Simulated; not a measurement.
Consider a (10-10) superlattice of 4 layers of InAs and 4 of CdS (both in the wurtzite type), in-plane lattice that of CdS; the cell holds In8As8Cd8S8 (InAs held in this type, which need not be the stable form). Offsets are the edge of CdS less that of InAs.

Levels used, each named beside its values: PBE (plane waves to 420 eV, PAW); r2SCAN (plane waves to 500 eV, PAW); HSE06 (plane waves to 420 eV, PAW); HSE06 with spin-orbit coupling (plane waves to 420 eV, PAW). Geometries and values that name no level are of the first. Values not marked SOC have no spin–orbit coupling; PBE gaps are too small against experiment. Its k-point mesh 7×5×1, Fermi–Dirac width 0.01 eV. HSE06 ran on meshes of its own (4×3×1, 5×3×3, 4×3×2, 4×3×3); its edges and gaps are taken over the mesh and over extra points off it, mostly where PBE has its edges.

Task: Predict its period, gap and band alignment.

Result: 
- period: 30.21 Å
- in-plane lattice vector: 4.196 Å
- strain of bulk InAs held on this lattice, in plane and along the normal: -3.92 and -4.78 %, then +3.46 %
- PBE gap of the superlattice over the mesh and listed points off it: under 0.05 eV, a closing that PBE's small gaps can cause
- HSE06 gap of the superlattice over the mesh and listed points off it: 0.45 eV
- r2SCAN gap of the superlattice over the mesh and listed points off it: 0.15 eV
- HSE06+SOC gap of the superlattice over the mesh and listed points off it: 0.38 eV
- valence offset with the HSE06 line-up: -1.63 eV
- conduction offset with the HSE06 line-up: +0.15 eV
- valence offset (HSE06+SOC): -1.71 eV
- conduction offset (HSE06+SOC): +0.13 eV
- alignment (HSE06+SOC): type I (straddling)
